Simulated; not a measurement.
AlPO₄ (P6₃mc, No. 186, 12 atoms in the cell; start mp-545974; a measured phase of this formula has another space group), treated with HSE06 (plane waves, PAW).

Numerical settings: plane-wave cutoff 500 eV, 6×6×4 k mesh (along the axes of the cell as run), gaussian smearing 0.02 eV, scalar-relativistic PAW data made under PBE.

Cell (relaxed with PBEsol):

```xyz
12
Lattice="5.3173 0.0000 0.0000 -2.6586 4.6049 0.0000 0.0000 0.0000 8.6760" Properties=species:S:1:pos:R:3 pbc="T T T"
Al     0.0000     3.0699     0.5365
Al     2.6586     1.5350     4.8744
P      2.6586     1.5350     8.1296
P      0.0000     3.0699     3.7916
O     -1.2457     2.3507     4.2996
O      2.6586     0.0965     8.6376
O      1.2457     2.3507     4.2996
O      3.9043     2.2542     8.6376
O      0.0000     4.5083     4.2996
O      1.4129     2.2542     8.6376
O      0.0000     3.0699     2.2661
O      2.6586     1.5350     6.6040
```

**Question.** Give the computed band gap.

**Answer.** 
band gap: 7.09 eV (on the SCF k mesh)

Note: cell and atoms aren't relaxed at this level (pressure -2.0 GPa).

The computed numbers hold no vibrational or temperature effects.

Computing time: about 5 core-minutes (a rough figure).

A start named mp-… is a Materials Project structure, which need not be a measured phase.
